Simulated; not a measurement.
BaTiO3: response to strain

Start from BaTiO₃ in the cubic perovskite structure (space group Pm-3m, No. 221; a = 4.019 Å). Axes: x, y, z lie along the cube axes.

Strains are applied to the cell and any free atomic positions relax; under biaxial strain the out-of-plane vector relaxes too.

Level of theory: DFT with PBE, PAW potentials and a 420 eV plane-wave cutoff, no spin-orbit coupling.

Candidates:
(a) biaxial strain −1.50 %, plane normal [111], relaxed out of plane
(b) biaxial strain −2.50 %, plane normal [111], relaxed out of plane
(c) biaxial strain −0.50 %, plane normal [111], relaxed out of plane
(d) biaxial strain −1.00 %, plane normal [111], relaxed out of plane

Notes on the quantities. energy relative to the base: free energy F.

Problem. Order them by energy relative to the base, highest first.

Solution. (b) biaxial strain −2.50 %, plane normal [111], relaxed out of plane (+19 meV/atom), (a) biaxial strain −1.50 %, plane normal [111], relaxed out of plane (+6.8 meV/atom), (d) biaxial strain −1.00 %, plane normal [111], relaxed out of plane (+3.0 meV/atom), (c) biaxial strain −0.50 %, plane normal [111], relaxed out of plane (+0.7 meV/atom)

No phonon test of stability was made. The final runs are not spin-polarised. Many cubic perovskites are stable only at high temperature; tilts and polar distortions were not tested. This is not the structure that BaTiO3 has at room temperature and ambient pressure.
